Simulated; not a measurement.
(SrO)12/(LiCl)4 rock salt (110) superlattice on LiCl, space group Pmmn.

```xyz
32
Lattice="3.6416 0.0000 0.0000 0.0000 5.1500 0.0000 0.0000 0.0000 29.7999" Properties=species:S:1:pos:R:3 pbc="T T T"
Sr     0.0000     0.0000     0.2058
O      0.0000     2.5750     0.1708
Sr     1.8208     2.5750     1.9425
O      1.8208     0.0000     1.9509
Sr     0.0000     0.0000     3.8383
O      0.0000     2.5750     3.8395
Sr     1.8208     2.5750     5.6640
O      1.8208     0.0000     5.6611
Sr     0.0000     0.0000     7.5189
O      0.0000     2.5750     7.5220
Sr     1.8208     2.5750     9.3610
O      1.8208     0.0000     9.3582
Sr     0.0000     0.0000    11.2099
O      0.0000     2.5750    11.2128
Sr     1.8208     2.5750    13.0520
O      1.8208     0.0000    13.0489
Sr     0.0000     0.0000    14.9070
O      0.0000     2.5750    14.9098
Sr     1.8208     2.5750    16.7326
O      1.8208     0.0000    16.7314
Sr     0.0000     0.0000    18.6284
O      0.0000     2.5750    18.6200
Sr     1.8208     2.5750    20.3651
O      1.8208     0.0000    20.4001
Li     0.0000     0.0000    21.8889
Cl     0.0000     2.5750    22.5755
Li     1.8208     2.5750    24.5395
Cl     1.8208     0.0000    24.1995
Li     0.0000     0.0000    25.8313
Cl     0.0000     2.5750    26.1713
Li     1.8208     2.5750    28.4819
Cl     1.8208     0.0000    27.7953
```

These are PBE (plane waves to 420 eV, PAW) values and carry that method's errors. Scalar-relativistic, without spin–orbit coupling; PBE gaps are too small against experiment. Its k-point mesh 7×5×1, Fermi–Dirac width 0.01 eV.

**Question.** List the levels next to the gap at Γ of this cell's own (folded) zone, from the top of the valence band (the table ends after a fixed count of bands, which can cut a degenerate set).

**Answer.** 
```csv
band,E − E_v (eV)
v4,-0.119
v3,-0.103
v2,-0.045
v1,-0.043
c1,3.245
c2,3.555
c3,3.813
c4,3.943
```
